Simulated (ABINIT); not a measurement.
ABINIT run on Ni3Si (P4mm, 4 atoms in the cell): self-consistent single point.

Level of theory: PBE, norm-conserving pseudopotentials (PseudoDojo nc-sr-05 PBE standard) (plane waves; ABINIT).

```yaml
crystal:
  lattice:
    - [3.52755, 0.00000, 0.00000]
    - [0.00000, 3.52755, 0.00000]
    - [0.00000, 0.00000, 3.52755]
  atoms:
    - { symbol: Si, position: [0.00000, 0.00000, 0.01417] }
    - { symbol: Ni, position: [0.00000, 0.50000, 0.50000] }
    - { symbol: Ni, position: [0.50000, 0.00000, 0.50000] }
    - { symbol: Ni, position: [0.50000, 0.50000, 0.00000] }
```

Reference input (self-consistent single point, DFT, PBE, plane waves, norm-conserving pseudopotentials (PseudoDojo nc-sr-05 PBE standard)): pseudos = [Si.upf, Ni.upf]; ecut = 49 Ha; ixc = 11; occopt = 7; tsmear = 0.1 eV; ngkpt = 4 4 4; nshiftk = 1; shiftk = 0 0 0; potentials = PseudoDojo nc-sr-05 PBE standard; nband = 37; kptopt = 1; nstep = 50. This run's input differs from it in these lines:

```diff
@@ -21,3 +21,3 @@
 tsmear 0.1 eV
-nband 37
+nband 29
 kptopt 1
```

Log, with long lists cut:

```
--- !BeginCycle
solver: {iscf: 7, nstep: 50, nline: 4, wfoptalg: 0, }
tolerances: {tolvrs: 1.00E-12, }
...

     iter   Etot(hartree)      deltaE(h)  residm     vres2
 ETOT  1  -500.08073129048    -5.001E+02 4.643E-01 1.694E+04
 ETOT  2  -497.50920366350     2.572E+00 1.075E+00 5.441E+04
 ETOT  3  -504.82378095454    -7.315E+00 2.401E-01 1.606E+04
 ETOT  4  -506.13199388574    -1.308E+00 4.051E-02 8.278E+03
 ETOT  5  -506.75880277304    -6.268E-01 1.564E-02 4.781E+03
   [... 41 lines left out ...]
 ETOT 47  -507.66906110697    -2.237E-06 8.429E-06 2.154E-03
 ETOT 48  -507.66906326398    -2.157E-06 3.453E-05 3.297E-03
 ETOT 49  -507.66906601440    -2.750E-06 1.357E-05 5.987E-04
 ETOT 50  -507.66906837545    -2.361E-06 2.893E-05 3.625E-04

 Cartesian components of stress tensor (hartree/bohr^3)
  sigma(1 1)=  1.23506639E-04  sigma(3 2)=  0.00000000E+00
  sigma(2 2)=  1.23506639E-04  sigma(3 1)=  0.00000000E+00
  sigma(3 3)=  1.09092833E-04  sigma(2 1)=  0.00000000E+00
 scprqt:  WARNING -
  nstep=   50 was not enough SCF cycles to converge;
  potential residual=  3.625E-04 exceeds tolvrs=  1.000E-12

 ----iterations are completed or convergence reached----

 reduced coordinates (array xred) for    4 atoms
       0.000000000000      0.000000000000      0.014174000006
       0.000000000000      0.500000000000      0.500000000008
   [... lines left out ...]
 Fermi (or HOMO) energy (eV) =  11.71393   Average Vxc (eV)= -13.43495
   [... lines left out ...]
 prteigrs : prtvol=0 or 1, do not print more k-points.

--- !EnergyTerms
kinetic             :  2.38710852184547E+02
hartree             :  1.64922205203272E+02
xc                  : -6.59420930243566E+01
Ewald energy        : -3.14061987407250E+02
psp_core            :  1.33214741737791E+01
local_psp           : -4.65676620921019E+02
non_local_psp       : -7.89428985844231E+01
internal            : -5.07669068375451E+02
'-kT*entropy'       : -3.87564662301328E-15
total_energy        : -5.07669068375451E+02
total_energy_eV     : -1.38143778934130E+04
band_energy         : -4.44218493760956E+01
...

-Cartesian components of stress tensor (GPa)         [Pressure= -3.4923E+00 GPa]
- sigma(1 1)=  3.63369017E+00  sigma(3 2)=  0.00000000E+00
- sigma(2 2)=  3.63369017E+00  sigma(3 1)=  0.00000000E+00
- sigma(3 3)=  3.20962143E+00  sigma(2 1)=  0.00000000E+00

 Calculation completed.
```

The run ended unconverged after 50 iterations. Its 29 bands just hold the 58 electrons, so every band is forced full at every k-point and the smearing can't act, which is wrong for this metal. The printed energy, Fermi level and stress are therefore not those of its ground state. With 37 bands the same cell converged in 23 iterations, with the Fermi level at 11.21 eV. 

The starting cell has typed, rounded lattice constants, without a prior relaxation at this level. Its lattice was rescaled by up to half a per cent. One atom was moved a little off its site on purpose.

Cost on one core of a shared machine: roughly 4 min.
